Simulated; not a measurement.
# Cs: x(Na) = 0.75, 4 atoms, R-3m

Take Cs in the bcc (W type) structure (space group Im-3m, No. 229; a = 6.157 Å) as the base.

The other end (x = 1) is Na in the bcc (W type) structure (space group Im-3m, No. 229): 36.92 Å³/atom, gap zero.

Modification: a fraction x = 0.75 of the Cs sites is given to Na, ordered in a cell of 4 atoms (starting symmetry R-3m) and fully relaxed.

Calculations: plane-wave PAW DFT at the PBE level (unnamed code 420 eV), no spin-orbit coupling. Settings: 12×12×12 k-points, 0.05 eV Fermi–Dirac smearing, for the changed cell.

```json
[
 {"quantity": "volume per atom", "base": "116.70 Å³", "changed": "52.27 Å³", "shift": "-64.43 Å³"},
 {"quantity": "density", "base": "1.89 g/cm³", "changed": "1.60 g/cm³", "shift": "-0.29 g/cm³"},
 {"quantity": "band gap", "base": "zero", "changed": "zero", "shift": "–"},
 {"quantity": "mixing energy (to 0.01 eV only: unlike meshes or grids)", "base": "–", "changed": "+0.10 eV/atom", "shift": "–"},
 {"quantity": "deviation of the volume from the linear (Vegard-type) interpolation", "base": "–", "changed": "-8.1 %", "shift": "–"}
]
```

Final structure:

```xyz
4
Lattice="6.5395 3.7756 1.4114 -6.5395 3.7756 1.4114 0.0000 -7.5512 1.4114" Properties=species:S:1:pos:R:3 pbc="T T T"
Cs     0.0000     0.0000     0.0000
Na    -3.2697    -1.8878     1.4114
Na     0.0000     3.7756     1.4114
Na     3.2697    -1.8878     1.4114
```

Cost of the whole job for the changed cell (relaxation, final SCF and bands): around 5 core-minutes (rough).

Each cell is one ordered arrangement of few atoms, which overstates ordering effects compared with a random alloy. No phonon test of stability was made. The final runs are not spin-polarised.
